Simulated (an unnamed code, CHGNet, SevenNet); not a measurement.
## MgCl₂ (R-3m, No. 166): properties by level of theory

```tsv
level (code)	equilibrium lattice constant a (Å)	lattice parameter c (Å)
CHGNet 0.3.0 (CHGNet)	3.708	19.068
SevenNet-0 (SevenNet)	3.683	21.970
LDA (unnamed code)	3.568	17.107
PBE-D3(BJ) (unnamed code)	3.624	17.602
r²SCAN+rVV10 (unnamed code)	3.625	17.517
```

Caveats: the cell moved over 20 % in volume from its start (SevenNet-0); the relaxation could not lower the start's symmetry, so the cell can be a saddle point above a distorted one (CHGNet 0.3.0, SevenNet-0, LDA, PBE-D3(BJ), r²SCAN+rVV10). The unnamed code's density-functional and Hartree–Fock values are scalar-relativistic unless marked +SOC, with PAW data made under PBE.

Static lattice: no zero-point or thermal effects.

The unnamed code is a quantum-chemistry and plane-wave program.
